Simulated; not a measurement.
# Competing hops of interstitial Ge in rhombohedral GeTe, charge state +2

System: interstitial Ge in rhombohedral GeTe (charge state +2). Method: PBE, PAW (plane waves to 420 eV).

Cell of 54 host sites held at the relaxed PBE lattice; one k-point at (0.125, 0.250, 0.250); Fermi-Dirac width 0.01 eV, spin-restricted; finite-size errors left in. No zero-point or tunnelling terms. Spin-orbit coupling is left out. The charge state is imposed; whether it is stable for some Fermi level was not computed. Sites that were not tried may lie lower.

Barriers: single points on a 2×2×2 k-point mesh shifted by half a step along c at the bands' geometries (they differ from the bands' own by up to 0.08 eV, and are uncertain by about as much).

| Route | Start site over the lowest site run (eV) | Hop (Å) | Forward barrier (eV) | Backward barrier (eV) | Neighbours at the start | Neighbours at the saddle | Saddle order | Forward, on the band's own sampling (eV) |
|---|---|---|---|---|---|---|---|---|
| a concerted move, in which Ge travels most | 0.38 | 2.62 | 0.26 | 0.65 | Ge at 2.70; 2 Te at 2.75, Te at 2.76 Å | Ge at 2.51; Te at 2.77, Te at 2.78, Te at 2.82 Å | not checked | 0.35 |
| a concerted move, in which Ge travels most | 0.38 | 3.01 | 0.45 | 0.83 | 2 Ge at 2.70, Ge at 2.79; Te at 2.63, Te at 2.95, Te at 3.04, Te at 3.37 Å | Ge at 2.43; 2 Te at 2.69, Te at 3.07 Å | not checked | 0.50 |

Paths come from climbing-image nudged elastic band runs. Of the routes that converged and passed our checks, the lowest saddle point lies 0.65 eV above the lowest of the sites run (a concerted move, in which Ge travels most); other sites, such as split forms, and other routes may lie lower.  A further band (a concerted move, in which Ge travels most, 2.08 Å) gave 0.49 eV forward on its own sampling, 0.72 eV above the lowest site run, but the program raised a doubt about an end point of the band, so it is not taken as a result.
